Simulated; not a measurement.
The structure below was relaxed with PBE, no SOC, earlier PAW set.

Space group Ama2 (No. 40); a = 4.7151 Å, b = 10.7658 Å, c = 5.3226 Å, α = β = γ = 90.00°

```tsv
atom	site	symmetry	x	y	z
Ta	4b	m..	0.2500	0.4247	0.2196
Ta	4b	m..	0.2500	0.1770	0.0263
Re	4b	m..	0.2500	0.1731	0.5371
Re	4b	m..	0.7500	0.0723	0.2169
```

Q: Write out a cell with all atoms.

A: 
```cif
data_Re8Ta8
_chemical_formula_sum 'Ta8 Re8'
_space_group_name_H-M_alt 'P 1'
_space_group_IT_number 1
_cell_length_a 4.71513
_cell_length_b 10.76584
_cell_length_c 5.32258
_cell_angle_alpha 90.000
_cell_angle_beta 90.000
_cell_angle_gamma 90.000
loop_
_space_group_symop_operation_xyz
  'x, y, z'
loop_
_atom_site_label
_atom_site_type_symbol
_atom_site_fract_x
_atom_site_fract_y
_atom_site_fract_z
_atom_site_occupancy
Ta1 Ta 0.75000 0.07529 0.71964 1
Ta2 Ta 0.75000 0.32302 0.52628 1
Re1 Re 0.75000 0.32687 0.03715 1
Re2 Re 0.75000 0.07231 0.21694 1
Ta3 Ta 0.25000 0.42471 0.21964 1
Re3 Re 0.25000 0.17313 0.53715 1
Ta4 Ta 0.25000 0.17698 0.02628 1
Re4 Re 0.25000 0.42769 0.71694 1
Ta5 Ta 0.75000 0.57529 0.21964 1
Ta6 Ta 0.75000 0.82302 0.02628 1
Re5 Re 0.75000 0.82687 0.53715 1
Re6 Re 0.75000 0.57231 0.71694 1
Ta7 Ta 0.25000 0.92471 0.71964 1
Re7 Re 0.25000 0.67313 0.03715 1
Ta8 Ta 0.25000 0.67698 0.52628 1
Re8 Re 0.25000 0.92769 0.21694 1
```
This is the conventional cell.

Each cell is one ordered arrangement of few atoms, which overstates ordering effects compared with a random alloy. No phonon test of stability was made. The final runs are not spin-polarised. The cell was made from Re by this change: x(Ta) = 0.5, 8 atoms, Ama2.
